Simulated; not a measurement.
# Short convergence ladders for a (001) slab of SnO (cut from a parent of space group no. 129; 8 atoms in the cell)

```xyz
8
Lattice="3.7810 0.0000 0.0000 0.0000 3.7810 0.0000 0.0000 0.0000 21.1082" Properties=species:S:1:pos:R:3 pbc="T T T"
Sn     1.8905     0.0000     7.0000
Sn     0.0000     1.8905     9.2924
O      1.8905     1.8905     8.1462
O      0.0000     0.0000     8.1462
Sn     1.8905     0.0000    11.8158
Sn     0.0000     1.8905    14.1082
O      1.8905     1.8905    12.9620
O      0.0000     0.0000    12.9620
```

Base method: PBEsol, default PAW files made with PBE (plane waves).

Base settings: basis.ecutwfc = 420 eV; kpoints.mp_grid.grid = 6 6 1; hamiltonian.xc = pbesol; hamiltonian.pseudopotentials = {kind: paw} (the program's default PAW files); scf.occupations.method = fermi_dirac; scf.occupations.width = 0.02 eV.

The count of work is k-points × plane waves × bands × iterations; it is no time. 

**The k-point mesh**

Only quantities that move along the ladder and can be compared are tabulated.

```csv
kpoints.mp_grid.grid,free energy less the last step's (meV/atom),largest difference of a force vector from the last step's (eV/Å),gap on the mesh (eV),count of work / last
2 2 1,7.84,0.371,1.021,0.067
3 3 1,-3.15,0.083,1.932,0.067
4 4 1,0.88,0.020,1.073,0.13
5 5 1,0.38,0.003,1.433,0.13
6 6 1,0.07,0.005,1.051,0.22
8 8 1,-0.03,0.000,1.026,0.33
9 9 1,0.03,0.000,1.151,0.29
10 10 1,0.01,0.000,1.024,0.47
12 12 1,-0.01,0.000,1.025,0.62
14 14 1,0.00,0.000,1.030,0.70
16 16 1,0.00,0.000,1.026,1.0
```

Coarsest kpoints.mp_grid.grid that holds the forces within 0.01 eV/Å of the last step, with all finer ones: 5 5 1, at 0.13 of the last step's count of work; the step before is off by 0.020 eV/Å.

Coarsest kpoints.mp_grid.grid that holds the free energy within 2 meV/atom of the last step, with all finer ones: 4 4 1, at 0.13 of the last step's count of work; the step before is off by 3.1 meV/atom.

The gap on the mesh jumps up and down from mesh to mesh; it is no smooth measure of convergence.

**The depth of the slab**

On the (001) slab of SnO (cut from a parent of space group no. 129; 4 atoms in the cell), and deeper slabs.

The mesh stays at the base's, so the ladder's end is converged at best in this setting alone.

Only quantities that move along the ladder and can be compared are tabulated.

| atoms | gap on the mesh (eV) | count of work / last |
|---|---|---|
| 4 | 2.987 | 0.047 |
| 8 | 1.051 | 0.14 |
| 12 | 0.494 | 0.29 |
| 16 | 0.267 | 0.46 |
| 20 | 0.156 | 0.73 |
| 24 | 0.095 | 1.0 |

Smallest size that holds the gap on the mesh within 0.1 eV: not settled: the last two steps still differ by 0.061 eV, over half the tolerance, so the ladder does not show it.

On the base run: the starting cell has typed, rounded lattice constants, without a prior relaxation at this level. The slab is cut from that crystal, and its faces are unrelaxed. Its lattice was rescaled by up to half a per cent. Spin polarisation is off, though cut faces can carry moments; a gap of a slab can lie between surface states.

Keys are those of the program.
